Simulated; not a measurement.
Take ZrIr in the CsCl type structure (space group Pm-3m, No. 221; a = 3.269 Å; relaxed with 0.1 eV smearing) as the base. Axes: x, y, z lie along the cube axes.

Level of theory: PBEsol, PAW, 420 eV (no spin-orbit coupling).

Base values:

Shortest interatomic distance: 2.831 Å

One thing is altered: the cell is stretched by 2.79 % along y with no lateral relaxation; the atoms relax in the strained cell.

Question: Estimate the effect on the stress, energy relative to the base and shortest interatomic distance.

Answer: The stress (xx, yy, zz, yz, xz, xy; compression positive) comes out as (-5.5, -5.2, -5.5, 0.0, 0.0, 0.0) GPa; the energy increases by 7.9 meV/atom; the shortest interatomic distance rises by 0.027 Å, from 2.831 Å to 2.858 Å.

Whether these cells are dynamically stable was not tested. The final runs are not spin-polarised. An odd electron count without spin: ZrIr.
